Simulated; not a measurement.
Start from CdO in the rock salt structure (space group Fm-3m, No. 225; a = 4.706 Å).

Levels (PAW): r2SCAN (500 eV, no spin-orbit coupling); HSE06 (420 eV, scalar-relativistic without spin-orbit coupling); HSE06+SOC (420 eV, noncollinear with spin-orbit coupling).

One geometry, relaxed with r2SCAN, under each level:

```csv
level,band gap,lowest conduction level above the VBM at special points
r2SCAN,0.10 eV,Γ 0.10 eV; X 4.60 eV; L 5.07 eV
HSE06,___,___
HSE06+SOC,___,___
```

Question: Give the withheld HSE06 and HSE06+SOC results.

Answer: 
- HSE06, band gap: 0.90 eV
- HSE06, lowest conduction level above the VBM at special points: Γ 0.90 eV; X 5.62 eV; L 5.87 eV
- HSE06+SOC, band gap: 0.88 eV
- HSE06+SOC, lowest conduction level above the VBM at special points: Γ 0.88 eV; X 5.61 eV; L 5.84 eV

The other levels were not relaxed again; they use the same geometry. HSE06 gaps are upper bounds (no full band path). The spin-orbit shifts are approximate. Relaxations can't break the symmetry they start with, and stability was not tested. Whether a small gap is open or closed can change with the level of theory.
